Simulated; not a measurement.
Structures of equal composition on the (111)B surface of 3C silicon carbide (C plane on top): 2x2 C adatom at H3; 2x2 C adatom at T1; 2x2 C adatom at T4. The slabs share one bottom face, and each structure is named by its start. These are constructed structures in small cells; real faces may alloy, dewet or reconstruct in larger ones, and not all known structures of the face are among them. Slabs of about 11 Å with all that they carry, Fermi-Dirac smearing of 0.025 eV. Bottom of the slabs: H caps. Relaxed from the named starts with such symmetry as they have, on meshes of like density; energies extrapolated to zero smearing; no spin-orbit coupling, no U. Spin-polarised runs, if any, are marked in brackets, and their order is one that fits the cell; the others ran without spin. Where a second, spin-polarised start was run, the lower counts.

Host crystal: 3C silicon carbide, with a band gap (PBE, scalar-relativistic without spin-orbit coupling).

Computed with PBE (plane waves to 420 eV, PAW).

**Question.** Order them by energy per 1x1 cell (lowest first) at the level PBE, without spin polarisation.

**Answer.** 2x2 C adatom at H3 (0.000 eV), 2x2 C adatom at T1 (0.306 eV, no gap over 0.04 eV on the mesh), 2x2 C adatom at T4 (0.322 eV (3 C–C bonds formed), a narrow gap of 0.17 eV by band count). The last two nearly tie. Spin polarisation of the dangling bonds, which was not tried, could swap them.
